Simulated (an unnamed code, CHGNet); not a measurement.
**SiTe2 (P-3m1, No. 164, 3 atoms in the cell; start mp-2755): properties by level of theory**

| level (code) | equilibrium lattice constant a (Å) | lattice parameter c (Å) |
|---|---|---|
| CHGNet-r²SCAN | (withheld) | 6.644 |
| PBEsol (unnamed code) | (withheld) | 6.678 |
| r²SCAN (unnamed code) | 3.802 | (withheld) |

### Question
Complete the blanks.

### Answer

- CHGNet-r²SCAN, equilibrium lattice constant a (Å): 3.906
- PBEsol (unnamed code), equilibrium lattice constant a (Å): 3.744
- r²SCAN (unnamed code), lattice parameter c (Å): 7.033

Caveats: the relaxation could not lower the start's symmetry, so the cell can be a saddle point above a distorted one (CHGNet-r²SCAN, PBEsol, r²SCAN). The unnamed code's density-functional and Hartree–Fock values are scalar-relativistic unless marked +SOC, with PAW data made under PBE.

Computed values are for the static lattice.

A start named mp-… is a Materials Project structure, which need not be a measured phase.
